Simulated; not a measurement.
## A computed series for KNbO3: pressure series

The parent structure is KNbO3 in the cubic perovskite structure (space group Pm-3m, No. 221; a = 4.0264 Å).

Cell and atoms are relaxed at each pressure.

The values are results of plane-wave PAW DFT at the PBE level (unnamed code 420 eV), spin-orbit coupling left out, not measurements.

```
pressure (GPa)  band gap (eV)
--------------  -------------
-2                       1.51
-1                       1.52
0                        1.53
0.9                         ?
2.1                      1.55
4.5                      1.58
9                        1.62
15                       1.68
```

Problem. Fit E_g = E₀ + αP + βP² to the rows shown and predict the withheld row.

Solution. Least squares on the printed values gives E₀ = 1.53 eV, α = 10.4 meV/GPa, β = -0.030 meV/GPa² (largest residual 0.00 eV); this predicts 1.54 eV, and the run gives 1.54 eV, in agreement.

Load acts through the strain it causes; cell and atoms are relaxed under it. Whether these cells are dynamically stable was not tested. Competing high-pressure phases were not computed. Many cubic perovskites are stable only at high temperature; tilts and polar distortions were not tested. This is not the structure that KNbO3 has at room temperature and ambient pressure.
